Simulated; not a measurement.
BaS3 (P-42₁m, No. 113) was calculated with PBEsol (PAW).

Numerical settings: plane-wave cutoff 500 eV, 6×6×10 k mesh (along the axes of the cell as run), Fermi–Dirac smearing 0.05 eV, scalar-relativistic PAW data made under PBE.

Cell (relaxed at this level):

Space group P-42₁m (No. 113); a = 6.7931 Å, b = 6.7931 Å, c = 4.0999 Å, α = 90.00°, β = 90.00°, γ = 90.00°

```tsv
atom	site	symmetry	x	y	z
Ba	2a	-4..	0.0000	0.0000	0.0000
S	2c	2.mm	0.0000	0.5000	0.2064
S	4e	..m	0.1821	0.3179	0.4822
```

**Question.** Predict the band gap.

**Answer.** 
- band gap: 1.34 eV (on the SCF k mesh)

Spin–orbit coupling is not included.

Static lattice: no zero-point or thermal effects.
